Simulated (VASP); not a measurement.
**AgI: transverse stress against strain**

AgI (wurtzite, P6_3mc, 33.441 Å³/atom and stress up to 0.14 GPa in the relaxed cell, c along z) under a strain ε along c (axis z), the other axes held. PBEsol in VASP (plane waves, PAW), 480 eV, 12×12×4 Γ-centred mesh, Gaussian smearing 0.05 eV; ions are relaxed, or left where forces stay under 0.02 eV/Å, within the symmetry of each cell. Stress is positive for a compressed cell.

Here s stands for strain and y for stress xx.

| strain (%) | stress xx (GPa) |
|---|---|
| -1.50 | 0.52 |
| -1.00 | 0.36 |
| 0.00 | 0.04 |
| 0.50 | -0.06 |
| 1.00 | -0.19 |
| 1.50 | -0.33 |
| 3.00 | ? |

Taking a straight line for y over the 6 complete rows: Means: s 0.083333, y 0.057. About the means, the sum of products is -1.8833 and the sum of squares of s is 6.7083; the slope is their ratio. Least squares gives y = 0.080 - 0.2807·s. Residuals (row less fit): 0.019, -0.001, -0.040, 0.000, 0.011, 0.011; standard error 0.023 (degrees of freedom: 4). The slope gives the elastic constant C13 = 28.1 ± 0.9 GPa (± standard error of the fit, which holds the terms cut off).

Predict the withheld y at s = 3.00 from the fit, and compare with the calculation.

y = 0.080 - 0.2807 × 3.0 = -0.762 GPa. The calculation gives -0.67 GPa, 0.092 GPa above the prediction (7.7 % of the range of y in the table). The row lies outside the fitted rows, so this is an extrapolation. From the scatter of the fitted rows alone, a prediction at this place has a standard error of 0.037 GPa, so the miss is 2.5 times that.

A polynomial of degree 2 through the 11 other runs of the series gives -0.67 there, so most of the miss is curvature that the fit leaves out. Spin-orbit coupling is left out, which can shift these values for the heavy elements here. Rows are converged runs of the series near zero and its far end. The ions were relaxed to 0.005 eV/Å in the strained cells but left as they stood in the unstrained one, whose row lies off the trend of the others and supplies most of the fit's scatter; series whose fitted rows scatter by over a few per cent of the range, as at a crossing or softening among them, aren't shown in this form. Most that stay on the fit to the last digits aren't either.
